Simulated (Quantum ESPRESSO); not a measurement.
A self-consistent single point of NiO (Fm-3m, 4 atoms in the cell) with Quantum ESPRESSO.

Method: LDA (PZ), PSlibrary PAW (LDA) pseudopotentials (plane waves; Quantum ESPRESSO 7.5).

```xyz
4
Lattice="4.2816 2.1408 2.1408 2.1408 4.2816 2.1408 2.1408 2.1408 4.2816" Properties=species:S:1:pos:R:3 pbc="T T T"
Ni     0.0000     0.0000     0.0000
Ni     4.2816     4.2816     4.2816
O      2.1408     2.1408     2.1408
O      6.4224     6.4224     6.4224
```
Moments meant for the start (each program seeds them in its own way; μB, in the order of the atoms Ni Ni O O): 2.0 -2.0 0.0 0.0.

Reference input (self-consistent single point, DFT, PBE, plane waves, PSlibrary PAW (PBE) pseudopotentials): ecutwfc = 55 Ry; ecutrho = 330 Ry; occupations = smearing; smearing = fermi-dirac; degauss = 0.0036749 Ry; nspin = 2; K_POINTS = automatic 7 7 7 0 0 0; conv_thr = 1e-10 Ry; mixing_beta = 0.3. This run's input differs from it in these lines:

```diff
@@ -13,3 +13,3 @@
   ecutwfc = 55,
-  ecutrho = 330,
+  ecutrho = 385,
   occupations = 'smearing',
@@ -26,5 +26,5 @@
 ATOMIC_SPECIES
-Ni1   58.6934  Ni.pbe-n-kjpaw_psl.1.0.0.UPF
-Ni2   58.6934  Ni.pbe-n-kjpaw_psl.1.0.0.UPF
-O     15.9990  O.pbe-n-kjpaw_psl.0.1.UPF
+Ni1   58.6934  Ni.pz-n-kjpaw_psl.1.0.0.UPF
+Ni2   58.6934  Ni.pz-n-kjpaw_psl.1.0.0.UPF
+O     15.9990  O.pz-n-kjpaw_psl.1.0.0.UPF
 ATOMIC_POSITIONS {angstrom}
```

Log, with long lists cut:

```
     Self-consistent Calculation

     iteration #  1     ecut=    55.00 Ry     beta= 0.30

     total energy              =    -442.81910402 Ry
     estimated scf accuracy    <       0.32758397 Ry

     total magnetization       =    -0.00 Bohr mag/cell
     absolute magnetization    =     2.73 Bohr mag/cell

     iteration #  2     ecut=    55.00 Ry     beta= 0.30

     total energy              =    -442.88399171 Ry
     estimated scf accuracy    <       0.06051484 Ry

     total magnetization       =    -0.00 Bohr mag/cell
     absolute magnetization    =     2.44 Bohr mag/cell

     iteration #  3     ecut=    55.00 Ry     beta= 0.30

   [... lines left out ...]

     iteration # 20     ecut=    55.00 Ry     beta= 0.30

     total energy              =    -442.91181498 Ry
     estimated scf accuracy    <          1.3E-10 Ry

     total magnetization       =    -0.00 Bohr mag/cell
     absolute magnetization    =     2.69 Bohr mag/cell

     iteration # 21     ecut=    55.00 Ry     beta= 0.30

     Magnetic moment per site  (integrated on atomic sphere of radius R)
     atom   1 (R=0.168)  charge=  7.8168  magn=  1.2256
     atom   2 (R=0.168)  charge=  7.8169  magn= -1.2256
     atom   3 (R=0.168)  charge=  5.6724  magn=  0.0000
     atom   4 (R=0.168)  charge=  5.6724  magn=  0.0000
     End of self-consistent calculation

     the Fermi energy is     9.9320 ev

!    total energy              =    -442.91181498 Ry
     estimated scf accuracy    <          3.5E-11 Ry
     smearing contrib. (-TS)   =      -0.00009275 Ry
     internal energy E=F+TS    =    -442.91172224 Ry

     total magnetization       =     0.00 Bohr mag/cell
     absolute magnetization    =     2.69 Bohr mag/cell

     convergence has been achieved in  21 iterations

     Forces acting on atoms (cartesian axes, Ry/au):

     atom    1 type  1   force =    -0.00000000    0.00000000    0.00000000
     atom    2 type  2   force =     0.00000000    0.00000000   -0.00000000
     atom    3 type  3   force =     0.00000012    0.00000012    0.00000012
     atom    4 type  3   force =    -0.00000012   -0.00000012   -0.00000012

   [... lines left out ...]
     Total force =     0.000000     Total SCF correction =     0.000002
   [... lines left out ...]
     SCF correction compared to forces is large: reduce conv_thr to get better values

          total   stress  (Ry/bohr**3)                   (kbar)     P=     -276.33
  -0.00187846  -0.00001868  -0.00001868         -276.33       -2.75       -2.75
  -0.00001868  -0.00187846  -0.00001868           -2.75     -276.33       -2.75
  -0.00001868  -0.00001868  -0.00187846           -2.75       -2.75     -276.33

   JOB DONE.
```

The run converged in 21 iterations. Against the reference run the pressure goes from -10.47 to -27.63 GPa and the gap on the mesh goes from 1.041 to 0.465 eV.

The starting cell has typed, rounded lattice constants, without a prior relaxation at this level. Its lattice was rescaled by a random factor within 2.5 % of one. The magnetic order is the one reached from the typed start; others were not searched systematically. With a pressure of about -28 GPa the cell is away from its equilibrium volume at this level. The off-diagonal (shear) stresses in the log shouldn't be relied on: they have a known fault in such PAW runs.

Cost on one core of a shared machine: roughly 2 min.
